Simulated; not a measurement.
BaSnO3 under load (space group R-3m), the program with PBEsol with spin-orbit coupling, rigid bands. Condition of this run: uniaxial stress along [111] of -2 GPa (compression positive) (the target of the relaxation). Band gap 0.79 eV, N_c = 1.69e18 cm⁻³ and N_v = 2.57e20 cm⁻³ at 300 K, conductivity masses of 0.166 mₑ (electrons) and 1.93 mₑ (holes). Take k_BT = 0.02585 eV.

**Question.** Find the intrinsic carrier density and the intrinsic Fermi level.

**Answer.** n_i = √(N_c N_v) exp(−E_g/2k_BT) = 2.08e19 × exp(−15.28) = 4.8e12 cm⁻³. The level lies (k_BT/2) ln(N_v/N_c) = 65 meV from mid-gap (positive towards the conduction band). Each 0.1 eV added to the gap lowers n_i by a factor of 6.9.

**Question.** What thermal injection velocity √(2k_BT/πm) limits a ballistic channel?

**Answer.** 1.32e7 cm/s for electrons and 3.87e6 cm/s for holes, a ratio of √(m_h/m_e) = 3.41, for dilute carriers.

**Question.** A film of it is 5 nm thick. Estimate the confinement energies in an infinite well.

**Answer.** ħ²π²/(2m t²) = 0.376 eV·nm²/(m/mₑ × t²) gives 90.6 meV for electrons and 7.79 meV for holes, so the gap would widen to about 0.89 eV. Finite barriers and nonparabolic bands lower this, and with several valleys or bands the heaviest mass along the normal sets the lowest level, not this average.

Rigid bands with the computed gap, which PBEsol puts far too low for BaSnO3, so the real intrinsic density is lower by many orders of magnitude; masses take one relaxation time for all states.
